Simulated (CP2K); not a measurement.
CP2K is run on a sheet of SnS2 (3 atoms in the cell), and the run fails. The aim is a self-consistent single point with DFT PBE, GPW, DZVP-MOLOPT-SR-GTH basis, GTH-PBE potentials (GTH_POTENTIALS).

Input:

```
&GLOBAL
  PROJECT sns2
  RUNTYPE ENERGY_FORCE
  PRINT_LEVEL LOW
&END GLOBAL
&FORCE_EVAL
  METHOD Quickstep
  STRESS_TENSOR ANALYTICAL
  &DFT
    BASIS_SET_FILE_NAME BASIS_MOLOPT
    POTENTIAL_FILE_NAME GTH_POTENTIALS
    &QS
      METHOD GPW
      EPS_DEFAULT 1E-10
    &END QS
    &MGRID
      CUTOFF 400
      REL_CUTOFF 50
      NGRIDS 4
    &END MGRID
    &SCF
      SCF_GUESS ATOMIC
      EPS_SCF 1E-7
      MAX_SCF 100
      ADDED_MOS 4
      &DIAGONALIZATION
        ALGORITHM STANDARD
      &END DIAGONALIZATION
      &MIXING
        METHOD BROYDEN_MIXING
        ALPHA 0.3
        NBUFFER 12
      &END MIXING
      &SMEAR ON
        METHOD METHFESSEL_PAXTON
        SIGMA [eV] 0.05
      &END SMEAR
    &END SCF
    &KPOINTS
      SCHEME MONKHORST-PACK 6 6 1
      GAMMA_CENTERED T
    &END KPOINTS
    &XC
      &XC_FUNCTIONAL PBE
      &END XC_FUNCTIONAL
    &END XC
    &PRINT
      &MO
        EIGENVALUES T
        OCCUPATION_NUMBERS T
        NDIGITS 8
        FILENAME mo
        &EACH
          QS_SCF 0
        &END EACH
        ADD_LAST NUMERIC
      &END MO
      &MULLIKEN OFF
      &END MULLIKEN
    &END PRINT
  &END DFT
  &SUBSYS
    &CELL
      A 3.61142300 0.00000000 0.00000000
      B -1.80571200 3.12758400 0.00000000
      C 0.00000000 0.00000000 16.93629900
      PERIODIC XYZ
    &END CELL
    &COORD
      SCALED
      Sn       0.00548200     0.00416900     0.49979800
      S        0.32725800     0.66341300     0.58734500
      S        0.66725900     0.33241800     0.41285700
    &END COORD
    &KIND Sn
      BASIS_SET DZVP-MOLOPT-SR-GTH-q4
      POTENTIAL GTH-PBE-q4
    &END KIND
    &KIND S
      BASIS_SET DZVP-MOLOPT-SR-GTH-q6
      POTENTIAL GTH-PBE-q6
    &END KIND
  &END SUBSYS
  &PRINT
    &FORCES ON
    &END FORCES
    &STRESS_TENSOR ON
    &END STRESS_TENSOR
  &END PRINT
&END FORCE_EVAL
```

Log, with long lists cut:

```
 Possible matches for unknown keyword

 RUNTYPE

   keyword RUN_TYPE in section %__ROOT__%GLOBAL score:  109
   enum RTP in section %__ROOT__%GLOBAL for keyword RUN_TYPE score:  106
   enum AUTO in section %__ROOT__%GLOBAL for keyword ELPA_KERNEL score:  105
   enum NONE in section %__ROOT__%GLOBAL for keyword RUN_TYPE score:  105
   enum PINT in section %__ROOT__%GLOBAL for keyword RUN_TYPE score:  105

 *******************************************************************************
 *   ___                                                                       *
 *  /   \                                                                      *
 * [ABORT]                                                                     *
 *  \___/           found an unknown keyword RUNTYPE in section GLOBAL         *
 *    |                                                                        *
 *  O/|                                                                        *
 * /| |                                                                        *
 * / \                                               input/input_parsing.F:253 *
 *******************************************************************************

 ===== Routine Calling Stack =====

            3 section_vals_parse
            2 section_vals_parse
            1 read_input
Abort(1) on node 0 (rank 0 in comm 0): application called MPI_Abort(MPI_COMM_WORLD, 1) - process 0
```

Task: From the messages shown, name the fault and mend the input.

Result: The fault is a keyword that the program does not know. The program does not know a key of this name. To fix it, use the program's own name for the key. The program stopped before any SCF iteration.

The sound input it was made from differs as follows (other fixes are possible):
```diff
-  RUNTYPE ENERGY_FORCE
+  RUN_TYPE ENERGY_FORCE
```

With that input, the run converged in 22 iterations: free energy E − TS -651.4056 eV; top of the valence band (on the code's own zero) -3.14 eV; gap on the k-point mesh 1.59 eV; pressure averaged over the cell with its vacuum 2.08 GPa; largest force (vector length) 0.615 eV/Å (DFT PBE, GPW, DZVP-MOLOPT-SR-GTH basis, GTH-PBE potentials (GTH_POTENTIALS)).

On the sound input: the starting cell was generated: these elements placed on a structure prototype, without a prior relaxation; it need not be a known phase or ordering of this composition. Its atoms were displaced at random. Values carry the incompleteness of an atom-centred basis.
